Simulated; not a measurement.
**Tetragonal perovskite PbTiO3**

Method: PBE (PAW).

Run with plane-wave cutoff 520 eV, 8×8×8 k mesh, perturbation theory, force constants from a 4×4×4 q mesh, no spin polarisation, scalar-relativistic PAW data made under PBE.

Cell: relaxed at this level.

| Item | Value |
|---|---|
| electronic dielectric constant ε∞ (mean over three axes) | 6.08 |
| dielectric constant ε0 (ions relaxed) (mean over three axes) | 32.6 |
| zero-point energy | 0.055 eV/atom |

Measured, for comparison: high-frequency dielectric constant 6.25 (temperature not stated, not corrected to a static lattice, mean; as tabulated in He and Franchini (2017), arXiv:1706.08159). Computed (rounded) less measured: high-frequency dielectric constant -3 %.

Spin–orbit coupling is not included; it can shift volumes and moduli of such heavy elements.
